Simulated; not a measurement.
# What uniaxial strain ε_xx = −1.20 % does to ZnS

The reference is ZnS in the wurtzite structure (space group P6_3mc, No. 186; a = 3.845 Å, c = 6.305 Å). Axes: x lies along a and z along c of the hexagonal cell.

It is then changed as follows: uniaxial strain ε_xx = −1.20 %, all other strain components held at zero; the atoms relax in the strained cell.

All numbers come from PBE (PAW, no spin-orbit coupling). k-mesh 10×10×5 (Γ-centred); smearing 0.05 eV (Fermi–Dirac).

```tsv
quantity	base	changed	shift
volume per atom	20.18 Å³	19.94 Å³	-0.24 Å³
space group	P6_3mc (No. 186)	Cmc2_1 (No. 36)	–
energy relative to the base (free energy F)	0 meV/atom	+1.1 meV/atom	+1.1 meV/atom
pressure (mean of the normal stresses, compression positive)	0.00 GPa	0.84 GPa	+0.84 GPa
band gap	2.08 eV	2.09 eV	+0.01 eV
gap character	direct at Γ	direct at Γ	–
electron mass	0.16 mₑ along c, 0.18 mₑ across (at Γ)	0.16 mₑ along z, 0.18 mₑ across (at Γ)	–
hole mass	–	0.17 mₑ along x, 1.7 mₑ across (at Γ)	–
valence-band top at Γ (three highest levels, from the VBM)	0.00, 0.00, -0.07 eV	0.00, -0.05, -0.13 eV	–
largest internal atomic displacement	–	0.013 Å	–
stress (xx, yy, zz, yz, xz, xy; compression positive)	–	(1.42, 0.63, 0.48, 0.00, 0.00, 0.00) GPa	–
```

Final structure:

```
ZnS
1.0
    3.79914     0.00000     0.00000
   -1.89957     3.33011     0.00000
    0.00000     0.00000     6.30521
Zn S
2 2
Direct
  0.33298   0.66596   0.00078
  0.66702   0.33404   0.50078
  0.33514   0.67029   0.37422
  0.66486   0.32971   0.87422
```

Cost of the whole job for the changed cell (relaxation, final SCF and bands): roughly 90 core-seconds.

Masses are band curvatures over ±0.01 Å⁻¹ around the edge. Stability against distortions was not tested. Labels are those of the standard path for the cell's own space group.
